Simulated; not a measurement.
Zinc-blende ZnO (metastable phase) was calculated with PBE-D3(BJ) (plane waves, PAW).

Run with plane-wave cutoff 520 eV, 12×12×12 k mesh, Fermi–Dirac smearing 0.01 eV, scalar-relativistic PAW data made under PBE.

A third-order Birch–Murnaghan fit to the energies gives V0 = 12.038 Å³/atom, B0 = 136 GPa, B′ = 4.4.

```json
[
 {"V (Å³/atom)": "11.315", "P (GPa)": "9.69"},
 {"V (Å³/atom)": "11.556", "P (GPa)": "6.10"},
 {"V (Å³/atom)": "11.797", "P (GPa)": "2.89"},
 {"V (Å³/atom)": "12.037", "P (GPa)": "0.00"},
 {"V (Å³/atom)": "12.278", "P (GPa)": "-2.59"},
 {"V (Å³/atom)": "12.519", "P (GPa)": "___"},
 {"V (Å³/atom)": "12.760", "P (GPa)": "___"}
]
```

Question: Estimate the withheld pressures from this fit; the answers are the runs' own values.

Answer: 
- 12.519, P (GPa): -4.91
- 12.760, P (GPa): -6.99

The formula P = (3/2) B0 (x^(7/3) − x^(5/3)) [1 + (3/4)(B′ − 4)(x^(2/3) − 1)] with x = V0/V meets the computed pressures within 0.04 GPa when these rounded values are put in.

Note: the relaxation could not lower the start's symmetry, so the cell can be a saddle point above a distorted one.

Computing time: around 30 core-seconds (rough).
